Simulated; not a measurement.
H on several surfaces, at the site that PBE finds strongest, against ½ H2(g): adsorption energy (eV) by functional, in the program (plane waves, PAW). All structures are PBE's; the other columns are single points with references at the same level. No spin-orbit coupling, Hubbard U or dispersion. The rows are a random draw from the class, without slabs that broke up, higher cuts of a face and adsorbates that left their site.

Host crystal: rock-salt TiC, a metal or without a clear band gap (PBE).

```json
[
 {"system": "fcc Pd (111), hollow Pd-Pd-Pd over Pd at depth 4.5 Å, 27 Å² an adsorbate", "PBE (eV)": "-0.62", "r2SCAN (eV)": "-0.70"},
 {"system": "fcc Au (111), hollow Au-Au-Au over Au at depth 4.8 Å, 30 Å² an adsorbate", "PBE (eV)": "0.17", "r2SCAN (eV)": "0.15"},
 {"system": "bcc W (110), hollow W-W-W, 29 Å² an adsorbate", "PBE (eV)": "-0.80", "r2SCAN (eV)": "-0.89"},
 {"system": "fcc Cu (100), hollow Cu-Cu-Cu-Cu over Cu at depth 1.8 Å, 26 Å² an adsorbate", "PBE (eV)": "-0.15", "r2SCAN (eV)": "-0.23"},
 {"system": "bcc Ta (110), hollow Ta-Ta-Ta, 31 Å² an adsorbate", "PBE (eV)": "-0.97", "r2SCAN (eV)": "-1.10"},
 {"system": "rock-salt TiC (100) (cut with C + Ti on top), top C, 38 Å² an adsorbate", "PBE (eV)": "-0.47", "r2SCAN (eV)": "-0.51"},
 {"system": "hcp Ti (0001), hollow Ti-Ti-Ti over Ti at depth 2.2 Å, 30 Å² an adsorbate", "PBE (eV)": "-1.09", "r2SCAN (eV)": "-1.24"},
 {"system": "hcp Ru (0001), hollow Ru-Ru-Ru, 26 Å² an adsorbate", "PBE (eV)": "-0.64", "r2SCAN (eV)": "?"}
]
```

Fit a straight line y = a·x + b by least squares to the 7 complete rows (x: PBE (eV); y: r2SCAN (eV)).

the means are x̄ = -0.5614 and ȳ = -0.6457; Σ(x − x̄)² = 1.2193 and Σ(x − x̄)(y − ȳ) = 1.3266, so a = 1.088 and b = ȳ − a·x̄ = -0.035. The largest residual is 0.036.

What does the line predict for the withheld row, hcp Ru (0001), hollow Ru-Ru-Ru, 26 Å² an adsorbate, and what did the calculation give?

the line gives -0.73; the calculation gave -0.70, a miss of 0.03, of the size of the fitted rows' scatter and rounding.

The program is a code for electronic structure.
